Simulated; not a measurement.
# Several settings converged on SrGaGe (P-6m2, 3 atoms in the cell)

```
CELL_PARAMETERS angstrom
      4.25660     0.00000     0.00000
     -2.12830     3.68633     0.00000
      0.00000     0.00000     4.69756
ATOMIC_POSITIONS crystal
  Sr 0.00000 0.00000 0.00000
  Ga 0.33333 0.66667 0.50000
  Ge 0.66667 0.33333 0.50000
```

Base method: LDA (PW92), default PAW files made with PBE (plane waves).

Base settings: basis.ecutwfc = 30.9 Ry; kpoints.mp_grid.grid = 9 9 7; hamiltonian.xc = lda; hamiltonian.pseudopotentials = {kind: paw} (the program's default PAW files); scf.occupations.method = gaussian; scf.occupations.width = 0.0073 Ry.

The count of work is k-points × plane waves × bands × iterations; it is no time. Core times come from one kind of shared machine, to one figure; runs under 30 s give none.

**Zone-centre phonons against the mesh**

In this ladder: phonons.method = dfpt.

Frequencies are those of the unrelaxed cell, without the LO-TO term of polar crystals. Negative values stand for imaginary frequencies: on the finer meshes this symmetric structure is a saddle point, not a minimum, at this level and cell. The coarsest mesh misses that.

Only quantities that move along the ladder and can be compared are tabulated.

```csv
kpoints.mp_grid.grid,highest zone-centre frequency (cm⁻¹),lowest optical frequency (cm⁻¹),core time / last (rough)
3 3 2,196.4,44.7,–
4 4 3,268.4,-5.5,–
6 6 5,240.7,-52.9,0.05
13 13 10,250.8,-60.4,0.3
16 16 13,251.3,-57.0,1
```

Coarsest kpoints.mp_grid.grid that holds the highest zone-centre frequency within 5 cm⁻¹ of the last step, with all finer ones: 13 13 10, at about 0.3 of the last step's time; the step before is off by 11 cm⁻¹.

Coarsest kpoints.mp_grid.grid that holds the lowest optical frequency within 10 cm⁻¹ of the last step, with all finer ones: 6 6 5, at about 0.05 of the last step's time; the step before is off by 51 cm⁻¹.

**The size of a vacancy's supercell**

On SrGaGe (P-6m2, 6 atoms in the cell), and larger cells.

Steps: 2 x 1 x 1 supercell, one Ge atom taken out, nothing relaxed; 2 x 2 x 1 supercell, one Ge atom taken out, nothing relaxed; and so on, with the mesh thinned in proportion.

Only quantities that move along the ladder and can be compared are tabulated.

```tsv
atoms	energy of the cell with the vacancy less the whole one (holds the removed atom on the program's zero: only its change counts) (eV)	count of work / last	core time / last (rough)
6	4217.432	0.39	0.4
12	4217.519	0.33	0.3
24	4217.612	1.0	1
```

Smallest size that holds the energy of the cell with the vacancy less the whole one (holds the removed atom on the program's zero: only its change counts) within 0.05 eV: not settled: the last two steps still differ by 0.093 eV, over half the tolerance, so the ladder does not show it.

On the base run: the starting cell comes from a database of computed structures (which also holds hypothetical and non-ambient phases and stackings), without a prior relaxation at this level. Its lattice was rescaled by up to half a per cent.

Keys are those of the program.
